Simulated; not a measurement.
A periodic model of amorphous Ti$_{20}$O$_{39}$:

```xyz
59
Lattice="9.2675 0.0402 0.1474 0.0402 9.2333 -0.1326 0.1474 -0.1326 9.0620" Properties=species:S:1:pos:R:3 pbc="T T T"
Ti     2.0620     6.6120     7.5423
Ti     4.4859     6.8913     4.1005
Ti     2.4194     2.7125     1.0683
Ti     3.6687     3.2788     7.4379
Ti     8.5861     5.3312     7.2838
Ti     2.6811     4.0463     4.3768
Ti     7.0295     7.7664     5.9029
Ti     8.9002     4.9297     1.2519
Ti     2.6013     8.9254     2.9142
Ti     8.1324     0.2664     3.8788
Ti     8.5828     0.5628     7.8867
Ti     0.2163     7.8171     0.9524
Ti     5.5715     4.5588     0.1663
Ti     6.1005     4.4952     3.3935
Ti     8.6204     3.5232     4.5626
Ti     3.4204     9.0546     8.8273
Ti     6.2418     2.1596     6.4165
Ti     5.9507     7.8082     1.4462
Ti     0.7180     6.6154     4.0200
Ti     2.5379     0.9166     6.3890
O      0.5379     6.1804     2.1907
O      9.2121     0.2664     0.4115
O      9.0463     1.9402     3.9333
O      6.0340     6.3910     3.1468
O      8.3891     7.6998     4.5492
O      2.7372     0.5241     4.5463
O      2.8797     8.2978     7.0364
O      2.7551     1.6555     8.2969
O      2.7591     0.8905     1.5999
O      0.7455     3.5034     0.8896
O      2.1418     7.7211     0.3119
O      7.7161     8.2238     7.5015
O      4.3486     4.9616     4.3505
O      7.7177     7.2827     1.0766
O      7.9939     4.4958     2.9940
O      8.8493     3.7706     6.4349
O      7.1249     0.5638     5.4786
O      3.0151     5.1469     7.2319
O      5.2112     7.6824     5.5153
O      2.7582     3.1872     2.8488
O      0.9218     4.7205     4.2513
O      2.5781     2.8876     5.7527
O      5.7149     3.7208     1.8850
O      3.7256     3.8106     0.2943
O      7.2531     1.8050     7.9064
O      5.2789     6.2454     0.4980
O      6.9064     0.0251     2.6717
O      4.5804     1.5188     6.5916
O      0.6717     8.6304     2.6931
O      5.0065     8.8579     0.1751
O      7.6897     4.5844     8.9679
O      0.5276     5.9483     8.6752
O      5.5158     3.7682     7.3837
O      0.7119     6.4240     6.2221
O      0.7107     0.7979     6.5808
O      7.2489     5.9425     6.2496
O      6.6795     3.2825     4.8163
O      2.4845     7.0580     4.0481
O      4.3224     8.1242     2.6522
```

Method: PBE, scalar-relativistic without spin-orbit coupling (plane waves to 420 eV, PAW). The usual formal charges leave 2 electrons over, so the level spacing at the Fermi energy parts defect or band states and needn't be the band gap.

A CHGNet melt-quench gave the starting glass, which DFT then relaxed. O atoms were pushed apart under 1.9 Å during the dynamics, to hinder bonds among them. The hot cell started wider than the set density and was brought back towards it in steps. It is the lowest in DFT energy of 8 quenches. It is a model cell: composition and starting density were chosen by hand, and all elements were melted together. No dispersion term was used. A short ab initio anneal came between quench and relaxation. Its density started from a set value of 3.43 and ended at 3.39 g/cm³. The quench (nominally 120 K/ps over its main leg) was far faster than any real one, so the model tends to hold more defects than a real film. Values belong to this one cell and scatter from quench to quench. Volume and shape were free in the relaxation. On a 2×2×2 Γ-centred mesh force components of up to 0.17 eV/Å stay, since the relaxation ran on the zone centre alone.

Neighbours within Ti-Ti 3.12 Å, Ti-O 2.46 Å, O-O 1.58 Å count as bonded. Two cations that share two anions don't count as bonded, nor two that share one unless they lie closer than Ti-Ti 3.04 Å.

**Question.** Give the coordination numbers, mean bond lengths and angles.

**Answer.** 
| Item | Result |
|---|---|
| Mean coordination of Ti by anions | 5.15 (2 with 4, 13 with 5, 5 with 6) |
| Mean coordination of O | 2.64 (17 with 2, 19 with 3, 3 with 4) |
| Mean Ti-O bond | 1.947 Å (spread 0.122 Å, 103 counted) |
| Bond angle at Ti | mean 105.4°, spread 25.3° |
| Bond angle at O | mean 119.6°, spread 21.8° |

**Question.** List the pairs of like atoms that count as bonded by the rules above.

**Answer.** There are none by these rules.
